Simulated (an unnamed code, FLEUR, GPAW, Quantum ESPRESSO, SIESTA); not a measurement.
MoSi2 (I4/mmm, 3 atoms in the cell) computed with different codes at matched settings

Self-consistent single point, at a second geometry (lattice scaled by 0.98). First geometry:

```
CELL_PARAMETERS angstrom
     -1.57900     1.57900     3.86142
      1.57900    -1.57900     3.86142
      1.57900     1.57900    -3.86142
ATOMIC_POSITIONS crystal
  Si 0.66500 0.66500 0.00000
  Si 0.33500 0.33500 0.00000
  Mo 0.00000 0.00000 0.00000
```

Shared settings, as the unnamed code writes them: kpoints.mp_grid.grid = 15 15 15; scf.occupations.method = fermi_dirac; scf.occupations.width = 0.05 eV. Potentials and cutoffs stand in the table.

| code | model | ΔF from the first geometry (meV/atom) | pressure (GPa) | largest force (eV/Å) | cutoff |
|---|---|---|---|---|---|
| GPAW | PBE, GPAW PAW datasets PBE (gpaw-data 1.0.1) | 106.5 | 32.17 | 0.305 | 600 eV |
| FLEUR | PBE, all-electron FLAPW (FLEUR), scalar-relativistic valence | 104.4 | – | 0.285 | Kmax 3.5 1/bohr |
| unnamed code | PBE, default PAW files | 102.8 | 31.29 | 0.286 | 420 eV |
| SIESTA | GGA PBE, numerical atomic orbitals DZP, PseudoDojo PBE standard norm-conserving potentials (rewritten from UPF to PSML) | 107.0 | 32.01 | 0.319 | grid 400 Ry |
| Quantum ESPRESSO | PBE, GBRV 1.5 ultrasoft (PBE) pseudopotentials | 101.5 | 30.94 | 0.285 | 40 Ry |

A dash marks a value that a program does not give, or that is left out as unsure.

On the unnamed code's run: spin polarisation is off.

The spread over the programs that give each value: ΔF from the first geometry within 5.5 meV/atom; pressure within 1.23 GPa; largest force within 0.034 eV/Å.

SIESTA uses small atom-centred bases, whose incompleteness enters pressures, forces and empty levels differently from a plane-wave cutoff. FLEUR treats all electrons, but the usual bases taken here (sphere radii, linearisation, local orbitals, empty states) were not tested for convergence, so the values are no reference for the others. The unnamed code's pressure is given at a fixed set of plane waves, as the other plane-wave codes print theirs; with its correction for the finite basis it is 31.34 GPa.

The starting cell has typed, rounded lattice constants, without a prior relaxation at this level. Its lattice was rescaled by a random factor within 2.5 % of one. For this run, on top of that: lattice scaled by 0.98.

Keys are those of the unnamed code.
